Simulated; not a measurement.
Consider a 32-atom cell of Ga(N,P) started in the wurtzite structure, site fractions N 0.938, P 0.062, short-range order -0.07 in the first shell of the mixed sites (0 is random, a negative value favours unlike neighbours), space group P3m1 at the end, an ordered arrangement that its symmetry holds. Its start:

```yaml
crystal:
  lattice:
    - [6.52446, 0.00000, 0.00000]
    - [-3.26223, 5.65035, 0.00000]
    - [0.00000, 0.00000, 10.62093]
  atoms:
    - { symbol: Ga, position: [0.14837, 0.29674, 0.01286] }
    - { symbol: Ga, position: [0.16561, 0.33123, 0.49450] }
    - { symbol: Ga, position: [0.14837, 0.85163, 0.01286] }
    - { symbol: Ga, position: [0.16561, 0.83439, 0.49450] }
    - { symbol: Ga, position: [0.66667, 0.33333, 0.00030] }
    - { symbol: Ga, position: [0.66667, 0.33333, 0.50144] }
    - { symbol: Ga, position: [0.70326, 0.85163, 0.01286] }
    - { symbol: Ga, position: [0.66877, 0.83439, 0.49450] }
    - { symbol: Ga, position: [0.33951, 0.16975, 0.25573] }
    - { symbol: Ga, position: [0.33235, 0.16618, 0.74581] }
    - { symbol: Ga, position: [0.33333, 0.66667, 0.25045] }
    - { symbol: Ga, position: [0.33333, 0.66667, 0.72128] }
    - { symbol: Ga, position: [0.83025, 0.16975, 0.25573] }
    - { symbol: Ga, position: [0.83382, 0.16618, 0.74581] }
    - { symbol: Ga, position: [0.83025, 0.66049, 0.25573] }
    - { symbol: Ga, position: [0.83382, 0.66765, 0.74581] }
    - { symbol: N, position: [0.16276, 0.32552, 0.19803] }
    - { symbol: N, position: [0.16331, 0.32661, 0.67831] }
    - { symbol: N, position: [0.16276, 0.83724, 0.19803] }
    - { symbol: N, position: [0.16331, 0.83669, 0.67831] }
    - { symbol: N, position: [0.66667, 0.33333, 0.18862] }
    - { symbol: N, position: [0.66667, 0.33333, 0.68743] }
    - { symbol: N, position: [0.67448, 0.83724, 0.19803] }
    - { symbol: N, position: [0.67339, 0.83669, 0.67831] }
    - { symbol: N, position: [0.33646, 0.16823, 0.43911] }
    - { symbol: N, position: [0.33300, 0.16650, 0.93727] }
    - { symbol: N, position: [0.33333, 0.66667, 0.43735] }
    - { symbol: P, position: [0.33333, 0.66667, 0.93625] }
    - { symbol: N, position: [0.83177, 0.16823, 0.43911] }
    - { symbol: N, position: [0.83350, 0.16650, 0.93727] }
    - { symbol: N, position: [0.83177, 0.66354, 0.43911] }
    - { symbol: N, position: [0.83350, 0.66700, 0.93727] }
```

The mixing enthalpy is taken against the end members in the wurtzite type (which need not be the stable form of GaP), relaxed in the same cell and mesh.

These are PBE (plane waves to 420 eV, PAW) values and carry that method's errors. No spin–orbit coupling; PBE gaps are too small against experiment. Its k-point mesh 4×4×2, Fermi–Dirac width 0.01 eV.

| end member | weight | volume per atom (Å³) |
|---|---|---|
| GaN | 0.938 | 11.76 |
| GaP | 0.062 | 20.86 |

Task: Predict the alloy's volume, bond lengths, mixing enthalpy and gap.

Result: The volume per atom is 12.25 Å³ and the Ga–N bonds is 1.984 Å on average, from 1.956 to 2.012 (60). The Ga–P bonds comes out as 2.206 Å on average, from 2.196 to 2.236 (4), the mixing enthalpy per site of the mixed sublattice is 130 meV and the departure of the mean lattice parameter from Vegard's line is under 0.15 %, inside the noise of the relaxations. The PBE gap over the mesh and listed points off it is 0.85 eV.
